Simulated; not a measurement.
Consider the following.

End structure of a constructed model of the (110) surface of bcc Mo, p(2x2) surface alloy, Ag on one Mo site of the top plane (bottom of the slab: a bare face, its two planes held):

```yaml
crystal:
  lattice:
    - [5.47470, 0.00000, 0.00000]
    - [-1.82490, 5.16159, 0.00000]
    - [0.00000, 0.00000, 27.50000]
  atoms:
    - { symbol: Mo, position: [0.25000, 0.25000, 0.29706] }
    - { symbol: Mo, position: [0.25000, 0.75000, 0.29706] }
    - { symbol: Mo, position: [0.75000, 0.25000, 0.29706] }
    - { symbol: Mo, position: [0.75000, 0.75000, 0.29706] }
    - { symbol: Mo, position: [0.50000, 0.50000, 0.37833] }
    - { symbol: Mo, position: [0.50000, 0.00000, 0.37833] }
    - { symbol: Mo, position: [0.00000, 0.50000, 0.37833] }
    - { symbol: Mo, position: [0.00000, 0.00000, 0.37833] }
    - { symbol: Mo, position: [0.74944, 0.74944, 0.45945] }
    - { symbol: Mo, position: [0.75128, 0.24872, 0.45985] }
    - { symbol: Mo, position: [0.24872, 0.75128, 0.45985] }
    - { symbol: Mo, position: [0.25056, 0.25056, 0.45945] }
    - { symbol: Mo, position: [0.00000, 0.00000, 0.54213] }
    - { symbol: Mo, position: [0.00000, 0.50000, 0.54051] }
    - { symbol: Mo, position: [0.50000, 0.00000, 0.54051] }
    - { symbol: Mo, position: [0.50000, 0.50000, 0.54051] }
    - { symbol: Mo, position: [0.24849, 0.24849, 0.62257] }
    - { symbol: Mo, position: [0.25499, 0.74501, 0.62274] }
    - { symbol: Mo, position: [0.74501, 0.25499, 0.62274] }
    - { symbol: Mo, position: [0.75151, 0.75151, 0.62257] }
    - { symbol: Ag, position: [0.50000, 0.50000, 0.71832] }
    - { symbol: Mo, position: [0.50000, 0.00000, 0.69677] }
    - { symbol: Mo, position: [0.00000, 0.50000, 0.69677] }
    - { symbol: Mo, position: [0.00000, 0.00000, 0.69972] }
```

Set-up: 24 atoms, 11.2 Å thick at the start; mesh 7x7x1; 0.1 eV smearing; dipole correction on; 8 atoms held, the rest relaxed; held to the start's symmetry, so lower structures may exist; no spin, no spin-orbit, no U. It is one candidate, not shown to be the stable structure of the face.

Problem. What work function of the top face does PBE give?

Solution. 4.58 eV
